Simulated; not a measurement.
Starting geometry of a relaxation of a model of amorphous Si30N45Ta3, as a machine-learned potential (CHGNet) left it. It is a model cell: composition and starting density were chosen by hand, and all elements were melted together.

```
CELL_PARAMETERS angstrom
      9.60528     0.00000     0.00000
      0.00000     9.60528     0.00000
      0.00000     0.00000     9.60528
ATOMIC_POSITIONS crystal
  Si 0.44793 0.15003 0.65404
  Si 0.89955 0.62013 0.99271
  Si 0.22327 0.13806 0.08522
  Si 0.65964 0.10814 0.85573
  Si 0.40245 0.30728 0.90856
  Si 0.64781 0.64065 0.13674
  Si 0.08771 0.76084 0.77621
  Si 0.77495 0.91951 0.09541
  Si 0.15031 0.96853 0.56576
  Si 0.27504 0.99461 0.84266
  Si 0.92609 0.50200 0.71633
  Si 0.61188 0.69708 0.47700
  Si 0.48022 0.24081 0.22972
  Si 0.81590 0.36308 0.16610
  Si 0.69567 0.34938 0.51617
  Si 0.19429 0.77503 0.31112
  Si 0.25256 0.51654 0.82058
  Si 0.93003 0.14603 0.95012
  Si 0.41955 0.70825 0.22072
  Si 0.41969 0.95049 0.40708
  Si 0.96926 0.40690 0.42682
  Si 0.47556 0.45854 0.61719
  Si 0.32156 0.71355 0.58875
  Si 0.67813 0.12144 0.33585
  Si 0.50924 0.85327 0.95123
  Si 0.09330 0.39776 0.97930
  Si 0.06890 0.87722 0.06196
  Si 0.71366 0.39052 0.93883
  Si 0.27704 0.47514 0.38204
  Si 0.23656 0.22017 0.38958
  N  0.96661 0.67835 0.66813
  N  0.91974 0.28474 0.29818
  N  0.78751 0.73813 0.08361
  N  0.99181 0.00865 0.49481
  N  0.75350 0.16162 0.49295
  N  0.86862 0.39084 0.58081
  N  0.21404 0.97307 0.01239
  N  0.34941 0.54856 0.52574
  N  0.34445 0.86427 0.26939
  N  0.03158 0.74135 0.94607
  N  0.52547 0.29229 0.57464
  N  0.94191 0.57703 0.38429
  N  0.46408 0.81053 0.52438
  N  0.59157 0.04781 0.69547
  N  0.26650 0.61341 0.26447
  N  0.41191 0.45020 0.78049
  N  0.36351 0.33021 0.32799
  N  0.62900 0.53096 0.55437
  N  0.65610 0.29089 0.27254
  N  0.07917 0.44944 0.80148
  N  0.40690 0.88271 0.82235
  N  0.68304 0.47500 0.09441
  N  0.30206 0.07327 0.51448
  N  0.58670 0.27473 0.87934
  N  0.04850 0.84078 0.24089
  N  0.33389 0.16439 0.79355
  N  0.74867 0.81182 0.51626
  N  0.81188 0.25879 0.01774
  N  0.96817 0.48010 0.08687
  N  0.17801 0.79773 0.49426
  N  0.93297 0.99749 0.05390
  N  0.77298 0.99418 0.25901
  N  0.80536 0.52517 0.85173
  N  0.39218 0.20728 0.07370
  N  0.63904 0.97449 0.98565
  N  0.50771 0.08076 0.32726
  N  0.24460 0.67897 0.74802
  N  0.13143 0.93829 0.73985
  N  0.83776 0.09625 0.80070
  N  0.14258 0.36465 0.44669
  N  0.08993 0.21816 0.98607
  N  0.57761 0.66865 0.30035
  N  0.49668 0.71088 0.05727
  N  0.26897 0.43810 0.98355
  N  0.16580 0.12481 0.25677
  Ta 0.94280 0.74636 0.47137
  Ta 0.78039 0.00668 0.61588
  Ta 0.96498 0.07644 0.30104
```

These are PBE, scalar-relativistic without spin-orbit coupling (plane waves to 420 eV, PAW) values and carry that method's errors. Sampling: the zone centre alone; Fermi-Dirac width 0.02 eV; no spin polarisation. The cell is held.

Cut-offs for bonds: Si-Si 2.60 Å, Si-N 2.18 Å, Si-Ta 2.78 Å, N-N 1.70 Å, N-Ta 2.65 Å, Ta-Ta 3.12 Å. Two cations that share two anions don't count as bonded, nor two that share one unless they lie closer than Si-Si 2.38 Å, Si-Ta 2.71 Å, Ta-Ta 3.04 Å.

Q: What does the relaxation do?

A: The energy falls by 11 meV/atom in 9 steps, and the largest force component goes from 1.09 to 0.018 eV/Å. The calculation finished and met its thresholds. Stress components of up to 6.2 GPa stay. Mean coordination at one set of cut-offs (metal atoms count anions alone where O, N, F or Cl are present): Si 4.03 to 4.03, N 3.07 to 3.04, Ta 5.67 to 5.33. A later run seeded with moments lost them.

Q: Which 12 atoms move most, and how (Å, apart from the cell's own change and a common shift)?

A: 
```tsv
atom	dx	dy	dz
N49	-0.04	-0.18	-0.35
Si15	0.01	0.02	0.29
N42	-0.13	-0.06	0.06
N58	0.05	0.03	-0.12
N35	-0.10	0.09	-0.03
N52	0.11	0.07	-0.02
Si13	-0.03	-0.08	-0.09
Ta77	-0.05	0.09	-0.03
N50	-0.03	0.07	0.07
N64	-0.05	-0.07	-0.05
N33	0.06	0.03	0.07
N36	0.05	-0.02	0.08
```
